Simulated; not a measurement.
TiS2 (C2/m, No. 12, 3 atoms in the cell; start mp-1062030; a measured phase of this formula has another space group)

These are PBE0 (PAW) values and carry that method's errors.

Run with plane-wave cutoff 460 eV, 8×8×4 k mesh (along the axes of the cell as run), Fermi–Dirac smearing 0.01 eV, no spin polarisation, scalar-relativistic PAW data made under PBE.

Cell (relaxed with PBEsol):

```cif
data_S4Ti2
_chemical_formula_sum 'Ti2 S4'
_space_group_name_H-M_alt 'C2/m'
_space_group_IT_number 12
_space_group_name_Hall '-C 2y'
_cell_length_a 5.80677
_cell_length_b 3.35252
_cell_length_c 11.24589
_cell_angle_alpha 90.000
_cell_angle_beta 95.416
_cell_angle_gamma 90.000
loop_
_atom_site_label
_atom_site_type_symbol
_atom_site_symmetry_multiplicity
_atom_site_Wyckoff_symbol
_atom_site_fract_x
_atom_site_fract_y
_atom_site_fract_z
_atom_site_occupancy
Ti1 Ti 2 a 0.00000 0.00000 0.00000 1
S1 S 4 i 0.18989 0.50000 0.12707 1
```
(The calculation used a cell of 3 atoms; values per cell refer to that cell.)

```json
{
  "band_gap": "1.18 eV (on the SCF k mesh) (indirect)",
  "smallest_direct_gap_on_the_k_points_sampled": "1.68 eV"
}
```

Note: cell and atoms aren't relaxed at this level (pressure 1.0 GPa); the single layers repeat every 11.2 Å, much farther apart than in measured bulk TiS2, so the gaps are those of nearly isolated layers, not of the bulk crystal.

It cost roughly 6 core-minutes of CPU time.

A start named mp-… is a Materials Project structure, which need not be a measured phase.

The program is an electronic-structure code.
